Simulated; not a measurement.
The parent structure is ZrSe$_{2}$ in the CdI2 type structure (space group P-3m1, No. 164; a = 3.789 Å, c = 6.182 Å; layered, stacked along the Cartesian z axis).

All numbers come from r2SCAN+rVV10, without spin-orbit coupling.

Before the change:

The smallest direct gap is 1.34 eV. The band gap comes out as 0.59 eV and the volume per atom is 25.61 Å³.

It is then changed as follows: every Se is replaced by S, then cell and atoms are relaxed.

Task: What happens to the smallest direct gap?

Result: The smallest direct gap goes up by 0.465 eV to 1.81 eV.

Task: Predict the new band gap.

Result: The band gap grows by 0.572 eV (0.59 eV → 1.17 eV).

Task: What happens to the volume per atom?

Result: The volume per atom shrinks by 2.775 Å³, from 25.61 Å³ to 22.84 Å³.

Stability against distortions was not tested.
